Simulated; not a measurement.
Structure of amorphous indium oxide (In$_{24}$O$_{36}$) (periodic cell):

```xyz
60
Lattice="9.5738 0.0000 0.0000 0.0000 9.5738 0.0000 0.0000 0.0000 9.5738" Properties=species:S:1:pos:R:3 pbc="T T T"
In     2.5667     0.8531     1.2076
In     7.5905     5.4611     1.5096
In     6.6616     3.5768     8.0294
In     5.9107     8.7837     0.4714
In     2.3303     5.5939     5.2669
In     3.9940     1.5690     7.6278
In     4.9970     3.1155     1.1582
In     5.4985     3.0359     4.8027
In     5.0034     6.3319     3.4559
In     8.7818     4.6749     4.5716
In     2.0286     1.9081     4.7365
In     1.0139     8.8786     6.6050
In     2.8576     7.6107     8.7114
In     8.3163     7.9610     4.4069
In     7.9661     1.2055     6.1610
In     5.0136     6.4592     6.7599
In     1.4206     4.2033     2.1372
In     8.4585     6.6670     7.7037
In     0.9924     3.8310     7.6888
In     4.8447     9.5443     3.9657
In     7.7746     1.4137     2.8735
In     1.7776     7.8908     3.0852
In     9.4094     8.6318     0.5813
In     9.0129     2.3131     0.2661
O      9.5250     2.3576     2.3341
O      4.5732     4.8706     5.1241
O      2.7714     6.0176     3.1601
O      6.0609     1.9384     6.8002
O      1.0158     7.4069     5.0230
O      0.8876     0.8371     9.4845
O      7.6472     2.9344     4.6923
O      2.9062     9.2834     7.3693
O      2.6862     0.2572     3.3008
O      0.6323     4.1967     0.0917
O      7.2473     3.5575     0.5109
O      1.3419     3.8855     4.3705
O      2.9715     6.0026     7.2431
O      7.7978     7.1400     0.1858
O      7.0672     0.1387     4.4017
O      6.8134     5.4810     7.1846
O      4.9683     7.5098     8.6578
O      5.5849     5.0532     1.9448
O      2.3345     2.6403     6.8053
O      7.6459     0.4593     0.8109
O      0.6574     7.6398     8.3537
O      2.1358     8.2209     1.0129
O      4.4549     0.8493     0.1611
O      7.2664     6.1889     4.0993
O      9.3569     5.4314     2.6186
O      4.6153     7.6883     5.0757
O      5.3256     8.2161     2.3858
O      8.3024     8.4936     6.5476
O      4.6475     3.4341     8.6710
O      5.6792     1.9922     2.8753
O      2.9773     2.8650     1.8383
O      0.3319     0.8393     5.3543
O      0.0428     5.2624     6.4688
O      9.3650     8.5915     2.6963
O      4.0674     1.5239     5.2110
O      8.6435     2.6096     7.7032
```

These are PBE, scalar-relativistic without spin-orbit coupling (plane waves to 420 eV, PAW) values and carry that method's errors.

A CHGNet melt-quench gave the starting glass, which DFT then relaxed. O atoms were pushed apart under 1.9 Å during the dynamics, to hinder bonds among them. The hot cell started wider than the set density and was brought back towards it in steps. It is the lowest in DFT energy of 2 quenches. It is a model cell: composition and starting density were chosen by hand, and all elements were melted together. No dispersion term was used. Its density started from a set value of 6.28 and ended at 6.30 g/cm³. Cooling (nominally 180 K/ps over its main leg) ran many orders faster than in experiment, which tends to leave more defects and strain. A cell of this size samples the disorder only roughly. The volume was free in the relaxation, at fixed shape. Stress components on the final sampling reach 1.4 GPa.

Neighbours within In-In 3.12 Å, In-O 2.72 Å, O-O 1.58 Å count as bonded. Two cations that share two anions don't count as bonded, nor two that share one unless they lie closer than In-In 3.04 Å.

Question: Give the coordination numbers, mean bond lengths and angles.

Answer: 
The mean coordination of In by anions is 5.33 (1 with 4, 14 with 5, 9 with 6). The mean coordination of O comes out as 3.56 (16 with 3, 20 with 4), the mean In-O bond comes out as 2.200 Å (spread 0.116 Å, 128 counted) and the bond angle at In comes out as mean 105.0°, spread 27.7°. The bond angle at O comes out as mean 110.2°, spread 17.2°.

Question: List the pairs of like atoms that count as bonded by the rules above.

Answer: There are none by these rules.
